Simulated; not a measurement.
Structure of molten silicon carbide (Si$_{24}$C$_{40}$) (periodic cell): The frame is taken from the liquid, at a set temperature of 3500 K (mean kinetic temperature of the stretch 3454 K), run with the CHGNet potential and a short-range wall. The volume is set by the preparation, not predicted. It is a model cell: composition and starting density were chosen by hand, and all elements were melted together. Levels lie close to the Fermi energy in this frame, and no moments were tried. The stretch lasted under a few ps.

```yaml
crystal:
  lattice:
    - [8.94608, 0.00000, 0.00000]
    - [0.00000, 8.94608, 0.00000]
    - [0.00000, 0.00000, 8.94608]
  atoms:
    - { symbol: Si, position: [0.72426, 0.79253, 0.34543] }
    - { symbol: Si, position: [0.23059, 0.28411, 0.15786] }
    - { symbol: Si, position: [0.96987, 0.13218, 0.86567] }
    - { symbol: Si, position: [0.23457, 0.43182, 0.91248] }
    - { symbol: Si, position: [0.59651, 0.26859, 0.49214] }
    - { symbol: Si, position: [0.23103, 0.72242, 0.44703] }
    - { symbol: Si, position: [0.87057, 0.98433, 0.49758] }
    - { symbol: Si, position: [0.74978, 0.12108, 0.74661] }
    - { symbol: Si, position: [0.32982, 0.07290, 0.37091] }
    - { symbol: Si, position: [0.56402, 0.93082, 0.83355] }
    - { symbol: Si, position: [0.49308, 0.23394, 0.72917] }
    - { symbol: Si, position: [0.71432, 0.65421, 0.74442] }
    - { symbol: Si, position: [0.17671, 0.96559, 0.83312] }
    - { symbol: Si, position: [0.98856, 0.67663, 0.73740] }
    - { symbol: Si, position: [0.90351, 0.89066, 0.81763] }
    - { symbol: Si, position: [0.62477, 0.53416, 0.40851] }
    - { symbol: Si, position: [0.68918, 0.00266, 0.17893] }
    - { symbol: Si, position: [0.92000, 0.64270, 0.08033] }
    - { symbol: Si, position: [0.86958, 0.23615, 0.24829] }
    - { symbol: Si, position: [0.37072, 0.81496, 0.02859] }
    - { symbol: Si, position: [0.24548, 0.22826, 0.63511] }
    - { symbol: Si, position: [0.00229, 0.68208, 0.42201] }
    - { symbol: Si, position: [0.41822, 0.59036, 0.06630] }
    - { symbol: Si, position: [0.06044, 0.41483, 0.07349] }
    - { symbol: C, position: [0.77889, 0.38721, 0.45258] }
    - { symbol: C, position: [0.24737, 0.94128, 0.46921] }
    - { symbol: C, position: [0.89635, 0.43889, 0.54739] }
    - { symbol: C, position: [0.20907, 0.59285, 0.73564] }
    - { symbol: C, position: [0.56049, 0.10321, 0.04102] }
    - { symbol: C, position: [0.05974, 0.19597, 0.50015] }
    - { symbol: C, position: [0.10384, 0.30898, 0.73868] }
    - { symbol: C, position: [0.69880, 0.46560, 0.01727] }
    - { symbol: C, position: [0.89157, 0.24042, 0.03951] }
    - { symbol: C, position: [0.35571, 0.48994, 0.46289] }
    - { symbol: C, position: [0.43991, 0.70841, 0.62159] }
    - { symbol: C, position: [0.68966, 0.09244, 0.55937] }
    - { symbol: C, position: [0.81760, 0.37457, 0.98343] }
    - { symbol: C, position: [0.59054, 0.65845, 0.57969] }
    - { symbol: C, position: [0.62172, 0.61970, 0.22515] }
    - { symbol: C, position: [0.71600, 0.82783, 0.87660] }
    - { symbol: C, position: [0.99528, 0.31044, 0.61648] }
    - { symbol: C, position: [0.19033, 0.96949, 0.31387] }
    - { symbol: C, position: [0.44360, 0.19771, 0.09899] }
    - { symbol: C, position: [0.16119, 0.82103, 0.05863] }
    - { symbol: C, position: [0.87729, 0.44549, 0.83789] }
    - { symbol: C, position: [0.26251, 0.47582, 0.16851] }
    - { symbol: C, position: [0.54429, 0.02797, 0.47744] }
    - { symbol: C, position: [0.88804, 0.78276, 0.57320] }
    - { symbol: C, position: [0.56305, 0.42650, 0.79517] }
    - { symbol: C, position: [0.55132, 0.49690, 0.93179] }
    - { symbol: C, position: [0.85360, 0.51141, 0.69795] }
    - { symbol: C, position: [0.19132, 0.26904, 0.34806] }
    - { symbol: C, position: [0.31346, 0.61346, 0.58299] }
    - { symbol: C, position: [0.20158, 0.93398, 0.16988] }
    - { symbol: C, position: [0.06174, 0.86739, 0.95784] }
    - { symbol: C, position: [0.56596, 0.13308, 0.89234] }
    - { symbol: C, position: [0.72262, 0.58444, 0.12433] }
    - { symbol: C, position: [0.39640, 0.80881, 0.74177] }
    - { symbol: C, position: [0.56772, 0.93031, 0.34198] }
    - { symbol: C, position: [0.27056, 0.72951, 0.82615] }
    - { symbol: C, position: [0.88167, 0.03379, 0.31181] }
    - { symbol: C, position: [0.41148, 0.35549, 0.57260] }
    - { symbol: C, position: [0.25686, 0.43324, 0.35063] }
    - { symbol: C, position: [0.16378, 0.97676, 0.60561] }
```

These are PBE, scalar-relativistic without spin-orbit coupling (plane waves to 420 eV, PAW) values and carry that method's errors. Sampling: one k-point at (1/4, 1/4, 1/4); Fermi-Dirac width 0.1 eV; no spin polarisation. One k-point is coarse where levels lie close to the Fermi energy, as here: forces can move by some tenths of an eV/Å on a denser mesh.

Problem. What static pressure (without the ions' kinetic part) does the frame have on this sampling and cutoff?

Solution. 5.90 GPa

Problem. What forces act on the atoms?

Solution. 
```tsv
atom	Fx	Fy	Fz
Si1	-0.68	-1.53	-0.41
Si2	5.17	-6.09	-2.69
Si3	1.28	3.02	0.55
Si4	-0.03	-0.07	-4.56
Si5	0.62	-0.14	-1.44
Si6	2.25	2.94	-2.29
Si7	1.15	0.05	2.52
Si8	0.17	1.15	1.82
Si9	9.12	8.54	-0.89
Si10	-5.23	-0.88	-0.07
Si11	-1.39	2.45	2.76
Si12	-1.96	1.25	-0.88
Si13	2.87	1.24	-3.86
Si14	2.89	-2.43	-1.24
Si15	-0.83	-0.79	1.63
Si16	-0.94	0.06	1.29
Si17	0.58	0.39	1.00
Si18	0.27	0.07	0.77
Si19	0.04	-1.59	1.78
Si20	-0.75	2.82	-1.98
Si21	1.79	-2.49	-1.36
Si22	-4.86	-1.43	-0.71
Si23	0.04	-3.78	2.57
Si24	-4.10	2.63	0.28
C25	-2.29	0.72	-2.48
C26	-4.24	-5.49	3.98
C27	1.14	-2.07	3.48
C28	0.65	2.79	1.11
C29	-3.09	2.88	4.31
C30	0.99	1.46	0.57
C31	-3.56	0.63	2.29
C32	-3.59	2.80	1.20
C33	-0.73	1.31	-0.26
C34	0.83	-0.80	2.74
C35	2.19	-0.77	0.34
C36	-1.67	-2.73	-0.82
C37	2.99	-1.19	-4.76
C38	-1.61	0.90	-0.09
C39	-2.15	1.74	1.45
C40	2.35	-3.09	-0.50
C41	1.90	0.13	-3.72
C42	-3.94	-3.03	-3.56
C43	-0.43	-1.67	1.43
C44	0.82	2.32	5.40
C45	-0.39	-1.26	2.80
C46	1.57	3.02	3.26
C47	1.95	0.15	-2.46
C48	0.49	1.68	-1.00
C49	-0.86	0.36	0.72
C50	2.44	-1.77	-0.19
C51	0.86	0.33	0.83
C52	0.17	0.24	4.43
C53	-0.27	-2.67	1.32
C54	-1.73	-2.42	0.99
C55	-3.92	-0.49	-1.05
C56	1.98	-1.37	-5.04
C57	2.54	-2.71	-2.34
C58	1.05	-1.96	0.17
C59	-0.72	1.87	1.93
C60	2.75	1.65	-2.52
C61	-0.82	2.05	-4.18
C62	-1.02	0.55	-2.30
C63	-0.61	-1.12	-2.02
C64	0.47	1.64	-0.05
```
(forces in eV/Å)
